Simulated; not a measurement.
Structure of amorphous Al₂₈O₄₅Lu₂ (periodic cell):

```
Al28Lu2O45
1.0
    9.64514    -0.04184    -0.38261
   -0.04184    10.12867    -0.20185
   -0.38261    -0.20185     8.55974
Al O Lu
28 45 2
Direct
  0.61509   0.87588   0.40610
  0.97800   0.92285   0.43957
  0.09269   0.32179   0.43084
  0.35885   0.70478   0.77978
  0.41855   0.19520   0.50937
  0.42368   0.22918   0.87970
  0.07470   0.66438   0.90511
  0.88331   0.14613   0.22728
  0.27083   0.44876   0.66530
  0.81814   0.18215   0.86053
  0.20311   0.50609   0.16665
  0.53144   0.09905   0.16546
  0.99526   0.61389   0.38639
  0.61478   0.37146   0.72209
  0.73288   0.64883   0.54620
  0.57241   0.04004   0.75174
  0.82620   0.81024   0.19361
  0.27401   0.79703   0.14337
  0.88158   0.89608   0.76675
  0.10085   0.23975   0.01675
  0.22311   0.06817   0.26080
  0.42223   0.62181   0.40100
  0.54575   0.43508   0.12871
  0.68698   0.65721   0.84694
  0.54372   0.84705   0.00326
  0.92732   0.45653   0.69438
  0.71636   0.29242   0.38984
  0.23504   0.84125   0.49606
  0.35390   0.58874   0.57743
  0.50902   0.01788   0.95545
  0.61803   0.21631   0.82516
  0.58111   0.29238   0.52121
  0.27635   0.30933   0.49480
  0.58740   0.69519   0.42104
  0.75783   0.01345   0.82221
  0.89590   0.64786   0.21185
  0.09594   0.41050   0.03324
  0.28097   0.84749   0.69476
  0.65969   0.53637   0.67593
  0.78408   0.75457   0.70780
  0.39160   0.51226   0.22366
  0.08625   0.39531   0.63424
  0.09908   0.19753   0.22885
  0.56059   0.91518   0.21119
  0.39813   0.11970   0.31222
  0.85284   0.24821   0.06325
  0.57236   0.98123   0.55441
  0.21418   0.59281   0.80577
  0.22151   0.95618   0.10055
  0.64332   0.51075   0.97814
  0.25779   0.18902   0.94448
  0.10635   0.48258   0.33586
  0.88381   0.55138   0.51982
  0.69752   0.14258   0.27125
  0.90804   0.26381   0.40093
  0.00163   0.13446   0.88179
  0.39526   0.11996   0.69429
  0.98020   0.97652   0.63345
  0.72016   0.78004   0.02103
  0.49546   0.26927   0.08313
  0.33160   0.77130   0.34533
  0.92270   0.97051   0.23365
  0.91988   0.56533   0.86675
  0.06968   0.76368   0.45280
  0.02842   0.83099   0.88208
  0.79890   0.83151   0.40358
  0.42249   0.38602   0.77924
  0.38542   0.75241   0.00394
  0.81632   0.32927   0.74160
  0.53620   0.75575   0.80191
  0.69129   0.42936   0.26956
  0.16600   0.99228   0.42618
  0.15123   0.66558   0.10639
  0.85200   0.46261   0.07789
  0.17264   0.00226   0.82943
```

Methods: PBE, scalar-relativistic without spin-orbit coupling; r2SCAN, scalar-relativistic without spin-orbit coupling; HSE06, scalar-relativistic without spin-orbit coupling. Neutral PBE cell, which sets geometry, pressure and energy: sampling: a 2×2×2 Γ-centred mesh; Fermi-Dirac width 0.02 eV; no spin polarisation. Exact exchange is cut at the faces of this 9 Å cell, which leaves hybrid gaps a finite-size error.

It comes from a melt-quench run on a machine-learned potential (CHGNet), relaxed afterwards by DFT. O atoms were pushed apart during the dynamics, to hinder bonds among them. The hot cell started wider than the set density and was brought back towards it in steps. It is the lowest in DFT energy of 2 quenches. It is a model cell: composition and starting density were chosen by hand, and all elements were melted together. No dispersion term was used. The simulated quench is rapid and tends to freeze in more defects than a deposited or slowly cooled glass has. A cell of this size samples the disorder only roughly. The volume was held where the preparation left it and the shape relaxed.

Q: Give the pressure and the spacing of the highest filled and lowest empty levels.

A: 
| Quantity | Result |
|---|---|
| Pressure on a 2×2×2 Γ-centred mesh | 1.35 GPa |
| Largest force and stress component on that mesh (the relaxation ran on the zone centre alone) | 0.06 eV/Å and 1.5 GPa |
| Level gap on a 2×2×2 Γ-centred mesh (PBE) | 3.50 eV |
| Level gap at the zone centre (PBE) | 3.56 eV |
| Level gap at the zone centre (r2SCAN) | 4.19 eV |
| Level gap at the zone centre (HSE06) | 5.27 eV |
| Distance between the nearest levels spread over more than a fifth of the atoms or a third of the atoms of their main element (six at least) (PBE, zone centre) | 4.17 eV |

Q: At PBE and the zone centre, how localised are the states just below and above the Fermi level (participation number: the atoms over which a state spreads)?

A: The highest filled state is spread over 7.5 atoms' worth, largest on O51, with weights by element (charge in smoothed Voronoi cells) O 0.94, Al 0.04, Lu 0.02. The lowest empty state is spread over 61.2 atoms' worth, largest on O41, with weights by element (charge in smoothed Voronoi cells) O 0.59, Al 0.37, Lu 0.03.

At PBE the levels at the filled edge of the gap are localised (band-tail or defect states), and the nearest spread-out levels lie 4.2 eV apart at the zone centre.

Cut-offs for bonds: Al-Al 2.66 Å, Al-O 2.22 Å, Al-Lu 3.39 Å, O-O 1.58 Å, O-Lu 2.78 Å, Lu-Lu 4.11 Å. Two cations that share two anions don't count as bonded, nor two that share one unless they lie closer than Al-Al 2.59 Å, Al-Lu 3.30 Å, Lu-Lu 4.00 Å.

Added carriers, by the program with PBE, scalar-relativistic without spin-orbit coupling on the zone centre alone. Charged cells keep the cell fixed and stand in a uniform background, with no image correction, at a width of 0.01 eV; where the count is odd the moment is locked at 1 μB, unless the neutral cell bore moments. Each starts from the undistorted neutral geometry alone. PBE's self-interaction favours spread-out carriers, so it can miss traps that a hybrid finds.

Q: What happens at PBE when the cell takes an extra electron and the atoms relax?

A: Relaxation lowers the charged cell by 0.02 eV. The largest moves are O50 0.03 Å, O37 0.03 Å, O63 0.02 Å, O46 0.02 Å. The level that holds the added charge spreads over 59.5 atoms' worth, most on O41 (weight 0.04): a carrier spread over the cell. No bond crosses its cut-off with a change of over 0.15 Å (metal-metal contacts aside). Made neutral again at that geometry, the cell lies +0.02 eV from the neutral start.

Q: What happens at PBE when the cell takes a hole and the atoms relax?

A: Relaxation lowers the charged cell by 0.11 eV. The largest moves are O47 0.06 Å, Lu75 0.05 Å, Al5 0.05 Å, Al24 0.05 Å. The level that was emptied spreads over 11.2 atoms' worth, most on O51 (weight 0.15): a partly localised carrier. No bond crosses its cut-off with a change of over 0.15 Å (metal-metal contacts aside). Made neutral again at that geometry, the cell lies +0.15 eV from the neutral start.
